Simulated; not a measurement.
Start from AlWB (space group Cmcm, No. 63).

```
CELL_PARAMETERS angstrom
      1.59698    -6.95717     0.00000
      1.59698     6.95717     0.00000
      0.00000     0.00000     3.10063
ATOMIC_POSITIONS crystal
  Al 0.69970 0.30030 0.25000
  Al 0.30030 0.69970 0.75000
  B  0.53428 0.46572 0.25000
  B  0.46572 0.53428 0.75000
  W  0.08995 0.91005 0.75000
  W  0.91005 0.08995 0.25000
```

Cartesian axes are those of the cell as printed.

Level of theory: Kohn–Sham DFT with the PBEsol functional, run with PAW and 420 eV plane waves, spin-orbit coupling left out.

Before the change:

```
Item                            Result
-----------------------------  -------
Shortest interatomic distance  1.820 Å
Pressure                       0.0 GPa
Band gap                          zero
```

Perturbation: the cell is compressed by 4.11 % along z with no lateral relaxation; the atoms relax in the strained cell.

Question: Predict the new shortest interatomic distance.

Answer: The shortest interatomic distance falls by 0.046 Å to 1.774 Å.

Question: What happens to the energy relative to the base?

Answer: The energy rises by 28 meV/atom.

Question: What does the calculation give for the pressure after the change?

Answer: The pressure (mean of the normal stresses, compression positive) goes from zero to 11.8 GPa.

Question: What does the calculation give for the band gap after the change?

Answer: The band gap remains zero.

Without a gap, meshes like the base's 15×15×15 leave anisotropic stresses uncertain by several tenths of a GPa, and small strain energies with them. No phonon test of stability was made. The final runs are not spin-polarised.
